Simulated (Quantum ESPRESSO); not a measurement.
**Worked example: self-consistent single point of BaSn3S4 (Pm, 8 atoms in the cell) in Quantum ESPRESSO**

Computed with LDA (PZ), GBRV 1.5 ultrasoft (LDA) pseudopotentials (plane waves; Quantum ESPRESSO 7.5).

This input was run:

```fortran
&control
 calculation = 'scf'
 prefix = 'basn3s4'
 outdir = './tmp'
 pseudo_dir = './'
 tprnfor = .true.
 tstress = .true.
/
&system
 ibrav = 0
 nat = 8
 ntyp = 3
 ecutwfc = 40
 ecutrho = 200
 occupations = 'smearing'
 smearing = 'fd'
 degauss = 0.0036749
/
&electrons
 conv_thr = 1.0d-9
/
ATOMIC_SPECIES
Ba   137.3270  ba_lda_v1.uspp.F.UPF
Sn   118.7100  sn_lda_v1.4.uspp.F.UPF
S     32.0600  s_lda_v1.4.uspp.F.UPF
CELL_PARAMETERS angstrom
   4.4490100000     0.0000000000     0.0000000000
   0.0000000000     4.2050700000     0.0000000000
  -0.1017840000     0.0000000000    11.7455490000
ATOMIC_POSITIONS angstrom
Ba    1.7978176035    2.1025350000    7.1959105948
Sn    0.6544421388    2.1025350000    1.2432663616
Sn    2.7788307321    0.0000000000    4.2123062379
Sn    3.7814702087    0.0000000000   10.3359656645
S     2.0542224573    2.1025350000   10.3626280607
S     0.0037355169    2.1025350000    4.1228051545
S     2.2872018149    0.0000000000    1.7341128544
S     4.0311380199    0.0000000000    7.7753185270
K_POINTS automatic
3 4 2  0 0 0
```

Output, abridged:

```
     Message from routine setup:
     using ibrav=0 with symmetry is DISCOURAGED, use correct ibrav instead
     G-vector sticks info
     --------------------
     sticks:   dense  smooth     PW     G-vecs:    dense   smooth      PW
     Sum        1051     843    251                70707    50635    7951

     bravais-lattice index     =            0
     lattice parameter (alat)  =       8.4074  a.u.
     unit-cell volume          =    1482.8818 (a.u.)^3
     number of atoms/cell      =            8
     number of atomic types    =            3
     number of electrons       =        76.00
     number of Kohn-Sham states=           46
     kinetic-energy cutoff     =      40.0000  Ry
     charge density cutoff     =     200.0000  Ry
     scf convergence threshold =      1.0E-09
     mixing beta               =       0.7000
     number of iterations used =            8  plain     mixing
     Exchange-correlation=  SLA  PZ   NOGX NOGC
                           (   1   1   0   0   0   0   0)

     crystal axes: (cart. coord. in units of alat)
               a(1) = (   1.000000   0.000000   0.000000 )
               a(2) = (   0.000000   0.945170   0.000000 )
               a(3) = (  -0.022878   0.000000   2.640037 )

     reciprocal axes: (cart. coord. in units 2 pi/alat)
               b(1) = (  1.000000 -0.000000  0.008666 )
               b(2) = (  0.000000  1.058011 -0.000000 )
               b(3) = (  0.000000  0.000000  0.378783 )

     ./ba_lda_v1.uspp.F.UPF
     Pseudo is Ultrasoft + core correction, Zval = 10.0
     Using radial grid of  907 points,  7 beta functions with:
     Q(r) pseudized with  6 coefficients,  rinner =    1.700   1.700   1.700
                                                       1.700   1.700   1.700
                                                       1.700

     ./sn_lda_v1.4.uspp.F.UPF
     Pseudo is Ultrasoft + core correction, Zval = 14.0
     Using radial grid of  891 points,  6 beta functions with:
     Q(r) pseudized with  8 coefficients,  rinner =    1.350   1.350   1.350
                                                       1.350   1.350

     ./s_lda_v1.4.uspp.F.UPF
     Pseudo is Ultrasoft + core correction, Zval =  6.0
     Using radial grid of  907 points,  6 beta functions with:
     Q(r) pseudized with  8 coefficients,  rinner =    1.300   1.300   1.300
                                                       1.300   1.300

     atomic species   valence    mass     pseudopotential
     Ba               10.00   137.32700     Ba( 1.00)
     Sn               14.00   118.71000     Sn( 1.00)
     S                 6.00    32.06000     S ( 1.00)

      2 Sym. Ops. (no inversion) found

   Cartesian axes

     site n.     atom                  positions (alat units)
         1        Ba     tau(   1) = (   0.4040939   0.4725849   1.6174184  )
         2        Sn     tau(   2) = (   0.1470984   0.4725849   0.2794479  )
         3        Sn     tau(   3) = (   0.6245953   0.0000000   0.9467963  )
         4        Sn     tau(   4) = (   0.8499577   0.0000000   2.3232058  )
         5        S      tau(   5) = (   0.4617257   0.4725849   2.3291986  )
         6        S      tau(   6) = (   0.0008396   0.4725849   0.9266792  )
         7        S      tau(   7) = (   0.5140923   0.0000000   0.3897750  )
         8        S      tau(   8) = (   0.9060753   0.0000000   1.7476514  )

     number of k points=    12  Fermi-Dirac smearing, width (Ry)=  0.0037
                       cart. coord. in units 2pi/alat
        k(    1) = (   0.0000000   0.0000000   0.0000000), wk =   0.0833333
        k(    2) = (   0.0000000   0.0000000  -0.1893913), wk =   0.0833333
        k(    3) = (   0.0000000   0.2645027   0.0000000), wk =   0.1666667
   [... 9 lines left out ...]

     Dense  grid:    70707 G-vectors     FFT dimensions: (  40,  36, 100)

     Smooth grid:    50635 G-vectors     FFT dimensions: (  36,  32,  90)

     Initial potential from superposition of free atoms

     starting charge      72.9871, renormalised to      76.0000

     negative rho (up, down):  1.031E-01 0.000E+00

     Self-consistent Calculation

     iteration #  1     ecut=    40.00 Ry     beta= 0.70
     Davidson diagonalization with overlap
     ethr =  1.00E-02,  avg # of iterations =  3.0

     negative rho (up, down):  9.254E-02 0.000E+00

     total energy              =    -641.40240865 Ry
     estimated scf accuracy    <       3.88114851 Ry

     iteration #  2     ecut=    40.00 Ry     beta= 0.70
     Davidson diagonalization with overlap
     ethr =  5.11E-03,  avg # of iterations = 11.4

     negative rho (up, down):  7.245E-02 0.000E+00

     total energy              =    -630.42177224 Ry
     estimated scf accuracy    <     144.86218185 Ry

     iteration #  3     ecut=    40.00 Ry     beta= 0.70
     Davidson diagonalization with overlap
     ethr =  5.11E-03,  avg # of iterations =  8.2

     negative rho (up, down):  7.357E-02 0.000E+00

     total energy              =    -643.78204854 Ry
     estimated scf accuracy    <       1.09907241 Ry

   [... 12 blocks of this kind left out ...]

     iteration # 16     ecut=    40.00 Ry     beta= 0.70
     Davidson diagonalization with overlap
     ethr =  5.66E-12,  avg # of iterations =  4.9

     negative rho (up, down):  9.057E-02 0.000E+00

     total energy              =    -643.88566233 Ry
     estimated scf accuracy    <          1.8E-09 Ry

     iteration # 17     ecut=    40.00 Ry     beta= 0.70
     Davidson diagonalization with overlap
     ethr =  2.33E-12,  avg # of iterations =  2.0

     negative rho (up, down):  9.057E-02 0.000E+00

     End of self-consistent calculation

          k = 0.0000 0.0000 0.0000 (  6333 PWs)   bands (ev):

   -20.0972 -14.2499 -14.2393 -14.2266 -14.2127 -14.2058 -14.1996 -14.1981
   -14.1938 -14.1839 -14.1751 -13.9116 -13.9003 -13.8934 -13.8591 -13.8583
    -6.2927  -5.9766  -5.2211  -5.1595  -5.1307  -4.8008  -4.5181   0.1320
     1.3685   1.7967   2.8306   3.5667   3.8296   4.3078   4.3562   4.7112
     4.7837   5.3377   5.6000   5.9018   5.9524   6.1282   8.4754   8.8685
     9.3294   9.5905  10.0259  10.5561  11.0957  11.1638

          k = 0.0000 0.0000-0.1894 (  6334 PWs)   bands (ev):

   -20.0972 -14.2499 -14.2393 -14.2266 -14.2128 -14.2058 -14.1996 -14.1981
   -14.1938 -14.1839 -14.1751 -13.9116 -13.9003 -13.8934 -13.8591 -13.8583
    -6.3441  -5.8327  -5.3340  -5.2181  -5.1595  -4.6512  -4.5589   0.1605
     1.2738   1.8415   2.9549   3.5608   3.6970   4.3170   4.3249   4.6286
     4.7762   5.3896   5.6831   5.8953   5.9837   6.1525   8.3918   9.0563
     9.1928   9.7105  10.4075  10.4746  10.7776  11.0417

   [... 10 blocks of this kind left out ...]

     the Fermi energy is     7.3208 ev

!    total energy              =    -643.88566233 Ry
     estimated scf accuracy    <          4.3E-11 Ry
     smearing contrib. (-TS)   =      -0.00000005 Ry
     internal energy E=F+TS    =    -643.88566229 Ry

     The total energy is F=E-TS. E is the sum of the following terms:
     one-electron contribution =    -236.30565124 Ry
     hartree contribution      =     159.94508578 Ry
     xc contribution           =    -188.38368698 Ry
     ewald contribution        =    -379.14140984 Ry

     convergence has been achieved in  17 iterations

     negative rho (up, down):  9.057E-02 0.000E+00

     Forces acting on atoms (cartesian axes, Ry/au):

     atom    1 type  1   force =    -0.00042205    0.00000000    0.00022183
     atom    2 type  2   force =     0.00582186    0.00000000   -0.00159480
     atom    3 type  2   force =     0.00646330    0.00000000   -0.00318248
     atom    4 type  2   force =    -0.00880825    0.00000000    0.00033747
     atom    5 type  3   force =     0.00344479    0.00000000    0.00010571
     atom    6 type  3   force =    -0.00515255    0.00000000    0.00196919
     atom    7 type  3   force =     0.00251065    0.00000000   -0.00053073
     atom    8 type  3   force =    -0.00385774    0.00000000    0.00267381

     Total force =     0.015401     Total SCF correction =     0.000023

     negative rho (up, down):  9.057E-02 0.000E+00
          total   stress  (Ry/bohr**3)                   (kbar)     P=      -42.37
  -0.00029453   0.00000000   0.00000643          -43.33        0.00        0.95
   0.00000000  -0.00029374   0.00000000            0.00      -43.21        0.00
   0.00000643   0.00000000  -0.00027588            0.95        0.00      -40.58

   JOB DONE.
```

The run converged in 17 iterations.

The starting cell comes from a database of computed structures (which also holds hypothetical and non-ambient phases and stackings), without a prior relaxation at this level. With a pressure of about -4 GPa the cell is away from its equilibrium volume at this level.

Cost on one core of a shared machine: roughly 2 min.
